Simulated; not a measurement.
# A computed series for Mo: response to strain

Consider Mo in the bcc (W type) structure (space group Im-3m, No. 229; a = 3.1611 Å; relaxed with 0.1 eV smearing). Axes: x, y, z lie along the cube axes.

Strains are applied to the cell and any free atomic positions relax; under biaxial strain the out-of-plane vector relaxes too.

Method: Kohn–Sham DFT with the PBE functional, run with PAW and 420 eV plane waves, without spin-orbit coupling.

```tsv
biaxial strain, plane normal [001], relaxed out of plane (%)	out-of-plane strain (%)
0	0.00
0.5	-0.34
1	?
1.5	-1.01
2	-1.33
2.5	-1.65
3	-1.97
```

Fit ε⊥ = −νε + γε² (strains in %) to the rows shown and predict the withheld row.

Least squares on the printed values gives ν = 0.69 (the biaxial Poisson response) and γ = 0.010 (largest residual 0.00 %); this predicts -0.68 %, and the run gives -0.68 %, in agreement.

No phonon test of stability was made. The final runs are not spin-polarised.
